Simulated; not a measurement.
What a tighter setting buys: scf.convergence.dr2_threshold, the (001) slab of KCl (cut from a parent of space group no. 225; 8 atoms in the cell)

Cell: a = 4.4588 Å, b = 6.3057 Å, c = 23.4257 Å, α = 90.00°, β = 90.00°, γ = 135.00°.

Method: PBE, PAW files (plane waves).

Base settings: kpoints.mp_grid.grid = 10 10 1; hamiltonian.xc = pbe; hamiltonian.pseudopotentials = {kind: paw} (the program's default PAW files); scf.occupations.method = fermi_dirac; scf.occupations.width = 0.1 eV.

Misses are taken against the tightest run, 1e-12 eV, which need not be fully converged itself.

The count of work is k-points × plane waves × bands × iterations; it is no time, and leaves out set-up, grids and terms that scale otherwise. 

The starting cell comes from a database of computed structures (which also holds hypothetical and non-ambient phases and stackings), without a prior relaxation at this level. The slab is cut from that crystal, and its faces are unrelaxed. Its lattice was rescaled in the plane by a random factor within 2.5 % of one. Spin polarisation is off, though cut faces can carry moments; a gap of a slab can lie between surface states.

```tsv
scf.convergence.dr2_threshold	gap on the mesh less reference (eV)	count of work / reference
0.1 eV	0.050	0.25
0.01 eV	-0.001	0.42
0.001 eV	-0.001	0.42
0.0001 eV	0.001	0.50
1e-05 eV	0.001	0.50
1e-06 eV	0.000	0.58
1e-08 eV	0.000	0.67
1e-10 eV	0.000	0.83
1e-12 eV	0.000	1.0
```

Coarsest setting among those run that, with all tighter ones, holds the gap on the mesh within 0.02 eV of the reference: 0.01 eV, off by 0.0005 eV; it needs 0.42 of the reference's count of work.

The step from 0.1 eV to 1e-10 eV: it takes the miss in the gap on the mesh from 0.050 to 0.0000 eV, for 3.3 times the count of work.

Keys are those of the program.
